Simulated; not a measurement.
# AlB2-type MnB2

The numbers are results of PBE-D3(BJ) (PAW), not measurements.

Run with plane-wave cutoff 500 eV, 18×18×12 k mesh (along the axes of the cell as run), Fermi–Dirac smearing 0.05 eV, spin-polarised start, scalar-relativistic PAW data made under PBE.

Cell: relaxed at this level.

```json
{
  "volume_per_atom": "7.35 Å³/atom",
  "lattice_constant_a": "2.965 Å",
  "c axis length": "2.895 Å",
  "band_gap": "none"
}
```

Note: the magnetic order was assumed, not searched for or taken from measurement; the volume lies 7 % below that of the published cell.

The computed numbers hold no vibrational or temperature effects.

The result took around 2.3 core-minutes (rough).

The program is an electronic-structure code.
